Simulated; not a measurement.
Consider Ti3Al (space group P6_3/mmc, No. 194; a = 5.756 Å, c = 4.655 Å). Axes: x lies along a and z along c of the hexagonal cell.

Calculations: PBE, no spin-orbit coupling.

Before the change:

```
Quantity                        Result
-----------------------------  -------
Shortest interatomic distance  2.825 Å
Band gap                          zero
```

Perturbation: uniaxial stress, 1 GPa tension along x, with the cell and atoms free to relax against it.

Problem. What happens to the energy relative to the base?

Solution. The energy goes up by 0.4 meV/atom.

Problem. Predict the new shortest interatomic distance.

Solution. The shortest interatomic distance grows by 0.0039 Å, from 2.825 Å to 2.828 Å.

Problem. What does the calculation give for the band gap after the change?

Solution. The band gap remains zero.

Load acts through the strain it causes; cell and atoms are relaxed under it. Beyond what the load breaks, stability against distortions was not tested. The final runs are not spin-polarised.
